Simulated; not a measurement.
Migration barriers: Zr-vacancy pair in bcc W, neutral cell

Defect: Zr-vacancy pair (Zr on one host W site, one W site vacant) in bcc W, neutral cell. Method: PBE, PAW (plane waves to 420 eV).

Settings: 36 host sites, the relaxed PBE lattice, a 2×2×3 k-point mesh shifted by half a step, smearing 0.10 eV, spin-restricted, no image-charge correction. No zero-point or tunnelling terms. Spin-orbit coupling is left out. Forms of the defect that were not tried may lie lower.

Barriers: single points on a 3×3×5 k-point mesh shifted by half a step at the bands' geometries.

| Route | Start site over the lowest site run (eV) | Hop (Å) | Forward barrier (eV) | Backward barrier (eV) | Neighbours at the start | Neighbours at the saddle | Saddle order | Forward, on the band's own sampling (eV) |
|---|---|---|---|---|---|---|---|---|
| Zr and the vacancy change places (Zr-vacancy distance between ideal sites 2.76 Å throughout) | 0.00 | 2.33 | 0.70 | 0.70 | 2 W at 2.77, W at 2.79, 3 W at 2.85, W at 2.97, 3 W at 3.10, 3 W at 3.28 Å | 4 W at 2.75, 2 W at 2.79, W at 3.41, W at 3.42, 2 W at 3.43, 2 W at 3.44 Å | not checked, on a symmetry element | 0.71 |

Paths come from nudged elastic bands with a climbing image.  A band can be held on a symmetry element, so unchecked saddle points there may be too high.

The whole set of runs took roughly 1.9 core-hours.
